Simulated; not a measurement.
Si under load (space group Fd-3m), PBE with spin-orbit coupling, rigid bands. Condition of this run: hydrostatic pressure of -1.8 GPa (compression positive) (the target of the relaxation). Band gap 0.59 eV, N_c = 3.04e19 cm⁻³ and N_v = 2.24e19 cm⁻³ at 300 K, conductivity masses of 0.290 mₑ (electrons) and 0.363 mₑ (holes). Take k_BT = 0.02585 eV.

Question: What thermal injection velocity √(2k_BT/πm) limits a ballistic channel?

Answer: 9.99e6 cm/s for electrons and 8.93e6 cm/s for holes, a ratio of √(m_h/m_e) = 1.12, for dilute carriers.

Question: Find the intrinsic carrier density and the intrinsic Fermi level.

Answer: n_i = √(N_c N_v) exp(−E_g/2k_BT) = 2.61e19 × exp(−11.41) = 2.9e14 cm⁻³. The level lies (k_BT/2) ln(N_v/N_c) = -4 meV from mid-gap (positive towards the conduction band). Each 0.1 eV added to the gap lowers n_i by a factor of 6.9.

Question: What built-in voltage has an abrupt junction with N_A = 1e17 and N_D = 1e18 cm⁻³, all dopants ionised?

Answer: V_bi = E_g/e − (k_BT/e) ln(N_c N_v/(N_A N_D)) = 0.59 − 0.02585 × 8.83 = 0.36 V, for the computed gap.

Rigid bands with the computed gap; masses take one relaxation time for all states. Geometry: cell and atoms relaxed with PBEsol.
